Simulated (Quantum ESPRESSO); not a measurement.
Troubleshooting Quantum ESPRESSO: a failed run on LaH2 (P1, 3 atoms in the cell). The aim is a self-consistent single point with DFT, LDA (PZ), plane waves, GBRV 1.5 ultrasoft (LDA) pseudopotentials.

Cell that was meant: a = 3.9923 Å, b = 3.9923 Å, c = 3.9923 Å, α = 60.00°, β = 60.00°, γ = 60.00°.

Part of the input:

```fortran
/
ATOMIC_SPECIES
H      1.0080  h_lda_v1.4.uspp.F.UPF
La   138.9055  la_pbe_v1.uspp.F.UPF
ATOMIC_POSITIONS {crystal}
H     0.24077600    0.24700500    0.25751900
H     0.75167400    0.75240200    0.75579600
```

Log, with long lists cut:

```
           4           1

 %%%%%%%%%%%%%%%%%%%%%%%%%%%%%%%%%%%%%%%%%%%%%%%%%%%%%%%%%%%%%%%%%%%%%%%%%%%%%%
     Error in routine set_dft_from_name (3):
      conflicting values for icorr
 %%%%%%%%%%%%%%%%%%%%%%%%%%%%%%%%%%%%%%%%%%%%%%%%%%%%%%%%%%%%%%%%%%%%%%%%%%%%%%

     stopping ...
```

Task: From the messages shown, name the fault and mend the input.

Result: The fault is potentials made for another functional; here the program stops on it instead of giving results. To fix it, use potentials made for the functional of the run. The program stopped before any SCF iteration.

The sound input it was made from differs as follows (other fixes are possible):
```diff
-La   138.9055  la_pbe_v1.uspp.F.UPF
+La   138.9055  la_lda_v1.uspp.F.UPF
```

With that input, the run converged in 21 iterations: free energy E − TS -1423.8520 eV; Fermi level (on the code's own zero) 9.17 eV; pressure -2.81 GPa; largest force (vector length) 0.324 eV/Å (DFT, LDA (PZ), plane waves, GBRV 1.5 ultrasoft (LDA) pseudopotentials).

On the sound input: the starting cell comes from a database of published, mostly measured structures (it also holds non-ambient and calculated ones), without a prior relaxation at this level. Its atoms were displaced at random from the sites of space group no. 225.
